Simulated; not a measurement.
## How far PBE and PBEsol part for hypothetical anti-perovskite Cs3AuS, biaxial strain −0.74 %, plane normal [111], relaxed out of plane

The parent structure is Cs$_{3}$AuS in the anti-perovskite structure (space group Pm-3m, No. 221; a = 6.677 Å; a hypothetical phase, not in the database extracts checked). Axes: x, y, z lie along the cube axes.

(Cell as relaxed with PBE.)

Levels (PAW): PBE (420 eV, scalar-relativistic without spin-orbit coupling); PBEsol (420 eV, scalar-relativistic without spin-orbit coupling).

Each level relaxes its own structure.

```
base                      PBE    PBEsol
-------------------  --------  --------
volume per atom      59.55 Å³  55.99 Å³
lattice parameter a  667.7 pm  654.2 pm
band gap              1.14 eV   1.03 eV
```

Now apply this change: compressive biaxial strain of 0.74 % in the plane normal to [111], as in epitaxy on a mismatched substrate; the out-of-plane cell vector and the atoms relax.

| quantity | PBE | PBEsol |
|---|---|---|
| smallest direct gap | 1.21 eV | … |
| out-of-plane strain | +1.01 % | … |
| band gap | 1.13 eV | … |
| electron mass | 0.34 mₑ along k, 0.56 mₑ across (at X) | … |

What does PBEsol give?


- smallest direct gap, PBEsol: 1.12 eV
- out-of-plane strain, PBEsol: +1.04 %
- band gap, PBEsol: 1.02 eV
- electron mass, PBEsol: 0.33 mₑ along k, 0.54 mₑ across (at X)

PBE's smallest direct gap lies 0.096 eV above PBEsol's; PBE's out-of-plane strain lies 0.037 % below PBEsol's; PBE's band gap lies 0.11 eV above PBEsol's. Neither level is exact; PBEsol is the comparison here, not a measurement.

Spin-orbit coupling, missing from the scalar runs, can matter with Au. Masses are band curvatures over ±0.01 Å⁻¹ around the edge. Along k means along the line from Γ to the band edge. No phonon test of stability was made.
